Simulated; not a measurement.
What Ni interstitial (started 1.85 Å from the nearest host atom) does to NiSi2

The parent structure is a 24-atom supercell of NiSi2 (space group Fm-3m, No. 225; a = 5.3898 Å; non-magnetic) at its relaxed geometry.

Perturbation: a neutral Ni interstitial (started 1.85 Å from the nearest host atom), atoms relaxed at fixed cell.

Method: DFT with PBEsol, PAW potentials and a 420 eV plane-wave cutoff, no spin-orbit coupling, earlier PAW set. Settings: 6×6×6 k-points, 0.05 eV Fermi–Dirac smearing.

```json
[
 {"quantity": "total moment of the cell", "base": "–", "changed": "0.0 μB", "shift": "–"},
 {"quantity": "largest displacement of a host atom from its site in the perfect cell", "base": "–", "changed": "0.07 Å", "shift": "–"},
 {"quantity": "final site of the added atom", "base": "–", "changed": "8 Si at 2.40 Å and 6 Ni at 2.71 Å", "shift": "–"}
]
```

Cost of the whole job for the changed cell (relaxation, final SCF and bands): around 90 core-minutes (rough).

The cell is small, so the values are those of an ordered compound at a high defect concentration; dilute-limit values will differ. The added atom started off-centre (cell symmetry Imm2) and relaxed to the centre of an empty Si cube, which gives the cell the symmetry Fm-3m. Seeded moments were not kept for Ni interstitial (started 1.85 Å from the nearest host atom) and the base. Spin-polarised in the final run: Ni interstitial (started 1.85 Å from the nearest host atom); the other runs are not. The defect cell is spin-polarised and ends with 0.0 μB.
